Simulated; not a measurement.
## Unnamed-code run on MgF2 (P4_2/mnm, 6 atoms in the cell): self-consistent single point

Method of the run: PBE, PAW files (plane waves; the unnamed code).

Input as run:

Unnamed-code input:
```yaml
crystal:
  lattice:
    - [4.73272800, 0.00000000, 0.00000000]
    - [0.00000000, 4.73272800, 0.00000000]
    - [0.00000000, 0.00000000, 3.12442000]
  atoms:
    - { symbol: Mg, position: [0.00000000, 0.00000000, 0.00000000] }
    - { symbol: Mg, position: [0.50000000, 0.50000000, 0.50000000] }
    - { symbol: F, position: [0.30300000, 0.30300000, 0.00000000] }
    - { symbol: F, position: [0.80300000, 0.19700000, 0.50000000] }
    - { symbol: F, position: [0.19700000, 0.80300000, 0.50000000] }
    - { symbol: F, position: [0.69700000, 0.69700000, 0.00000000] }
kpoints:
  mp_grid:
    grid: [4, 4, 6]
hamiltonian:
  xc: pbe
  pseudopotentials:
    paw: { folder: ./paw }
    kind: paw
scf:
  occupations:
    method: fermi_dirac
    width: 0.02 eV
output:
  forces: true
  eigenvalues: true
  stress: true
```

Output (repeated stretches shortened):

```
WARN basis.ecutwfc = 420 eV, the default
Pseudopotentials: kind: paw
Pseudopotential: Mg, paw, valence charge 10
Pseudopotential: F, paw, valence charge 7
Crystal: 6 atoms, lattice volume = 69.983 Å³
Basis set: ecut = 420 eV, 1395 PW (Γ), exchange–correlation on 64×64×48 points (8 copies of the dense FFT grid, shifted against one another)
Bands: 30, of which v1, the nominal top of the filled ones, is band 24 counted from 1 (23 counted from 0)
Symmetry: 16 space group operations
Space group: P42/mnm (ITA 136), of the structure as read, at distance tolerance 4.1e-5 Å
k-points: 24 of 96
Initial density: superposition of atomic densities (chi_scale 0.1, normalization cell, long waves kept (reshape's long-wave potential 0.01 eV rms))
Initial wavefunctions: pseudopotential atomic-orbital guess
Eigensolver: davidson
Functional: x = pbe(κ = 0.804, μ = 0.2195149727645171), c = pbe(β = 0.06672455060314922)
SCF iter   1: F=—  HF=-7092.800394 eV  |F-HF|=—  |Δ(HF+E_count)|=         —  Δρ=1.09e-1  dr2=5.49e0  ethr=3.10e-3  ⟨swp⟩=6.1  Hψ=3415  notcnv=0
all-band conjugate gradients solve this SCF's bands
preconditioner: auto → Resta (q_TF=auto, 2.562 Å⁻¹)
SCF iter   2: F=—  HF=-7091.340865 eV  |F-HF|=—  |Δ(HF+E_count)|=    1.46e0  Δρ=4.68e-2  dr2=1.29e0  ethr=3.10e-3  ⟨swp⟩=3.0  Hψ=1617  notcnv=0  defer=48
SCF iter   3: F=—  HF=-7091.142059 eV  |F-HF|=—  |Δ(HF+E_count)|=   1.99e-1  Δρ=1.85e-2  dr2=2.25e-1  ethr=2.69e-3  ⟨swp⟩=2.8  Hψ=1323  notcnv=0  defer=48
SCF iter   4: F=—  HF=-7091.097962 eV  |F-HF|=—  |Δ(HF+E_count)|=   4.41e-2  Δρ=4.00e-3  dr2=1.36e-2  ethr=4.69e-4  ⟨swp⟩=3.0  Hψ=1108  notcnv=0  defer=48
SCF iter   5: F=—  HF=-7091.099530 eV  |F-HF|=—  |Δ(HF+E_count)|=   1.57e-3  Δρ=1.27e-3  dr2=8.02e-4  ethr=2.82e-5  ⟨swp⟩=2.6  Hψ=1224  notcnv=0  defer=46
SCF iter   6: F=—  HF=-7091.100496 eV  |F-HF|=—  |Δ(HF+E_count)|=   9.66e-4  Δρ=1.48e-4  dr2=1.18e-5  ethr=1.67e-6  ⟨swp⟩=2.1  Hψ=1112  notcnv=0  defer=46
SCF iter   7: F=—  HF=-7091.100491 eV  |F-HF|=—  |Δ(HF+E_count)|=   5.78e-6  Δρ=2.68e-5  dr2=3.24e-7  ethr=2.47e-8  ⟨swp⟩=2.1  Hψ=1114  notcnv=0  defer=46
SCF iter   8: F=-7091.100491 eV  HF=-7091.100491 eV  |F-HF|=2.20e-8  |Δ(HF+E_count)|=   5.17e-7  Δρ=4.80e-6  dr2=1.50e-8  ethr=2.08e-10  ⟨swp⟩=10.7  Hψ=3587  notcnv=0
SCF 1 converged in 8 iterations: F = -7091.100491 eV  dr2 = 1.50e-8
SCF converged after 8 iterations
Free energy (F): -7091.100491 eV
Harris-Foulkes:  -7091.100491 eV  (|F-HF|=2.20e-8)
Internal energy: -7091.100491 eV  (E = F + TS)
E sigma→0 (E₀):  -7091.100491 eV
Fermi energy:    5.080610 eV
--- Per-component energies (eV) ---
  E_band       = -852.179208
  E_kinetic    = 937.038209
  E_local      = -5634.593428  (includes V_loc(G=0)·N_el)
  E_nonlocal   = 737.973851
  E_hartree    = 1977.592945
  E_xc         = -363.870445
  E_vxc        = -466.971940  (∫ρ·V_xc dr)
  E_paw        = -1423.420229  (= ΣΔE_a)
  E_vpaw       = -380.818261  (= ΣTr[D̂ρ^β])
  E_aug_tail   = 0.002904  (compensation charges beyond the density's cutoff)
  E_ewald      = -3321.824300
  E_smearing   = -0.000000  (= −TS)
  E_closure    = 0.000000  (closes the sum)
  Σ components = -7091.100491   (vs F -7091.100491, Δ=0.00e0)
--- Forces (eV/Å), atoms counted from 1 ---
  atom   1  Mg     0.00000000    -0.00000000     0.00000000
  atom   2  Mg     0.00000000     0.00000000     0.00000000
  atom   3  F      0.05103187     0.05103187     0.00000000
  atom   4  F      0.05103187    -0.05103187     0.00000000
  atom   5  F     -0.05103187     0.05103187     0.00000000
  atom   6  F     -0.05103187    -0.05103187     0.00000000
  max |Σ_I F_I| component: 1.39e-17 eV/Å
--- Stress (GPa, compression-positive) ---
       -1.982273       0.000000       0.000000
        0.000000      -1.982273       0.000000
        0.000000       0.000000      -2.660189
  P = ⅓ Tr σ = -2.2082 GPa (-22.082 kbar)
  The stress holds the Pulay correction. Without it, at fixed plane waves, as pw.x and ABINIT print it: P = -2.5542 GPa
--- Band table (eV; the first three rows and the last of 24) ---
  k-point 0: bands = ["-69.3855", "-69.3848", "-36.1601", "-36.1601", "-36.1355", "-36.1355", "-36.1323", "-36.1297", "-18.7394", "-18.0396", "-18.0396", "-17.9827", "-2.0556", "-0.4785", "-0.1817", "-0.1817", "-0.0195", "0.0143", "0.6135", [...]
  k-point 1: bands = ["-69.3850", "-69.3845", "-36.1580", "-36.1580", "-36.1402", "-36.1380", "-36.1353", "-36.1353", "-18.6543", "-18.0263", "-18.0263", "-17.9947", "-1.8965", "-0.3113", "-0.2408", "-0.1037", "-0.1037", "-0.0825", "0.4026", [...]
  k-point 2: bands = ["-69.3841", "-69.3838", "-36.1558", "-36.1547", "-36.1537", "-36.1537", "-36.1350", "-36.1350", "-18.4437", "-18.0578", "-17.9994", "-17.9994", "-1.4952", "-0.5832", "-0.4746", "-0.1329", "-0.1329", "-0.1130", "0.1391", [...]
  k-point 23: bands = ["-69.3836", "-69.3836", "-36.1633", "-36.1633", "-36.1515", "-36.1515", "-36.1351", "-36.1351", "-18.1728", "-18.1728", "-18.0208", "-18.0208", "-1.7423", "-1.7423", "-1.0034", "-1.0034", "0.3795", "0.3795", "0.4289", [...]
```

The run converged in 8 iterations.

The starting cell has typed, rounded lattice constants, without a prior relaxation at this level. Its lattice was rescaled by a random factor within 2.5 % of one. The unnamed code's pressure includes its estimate of the finite-basis (Pulay) stress.
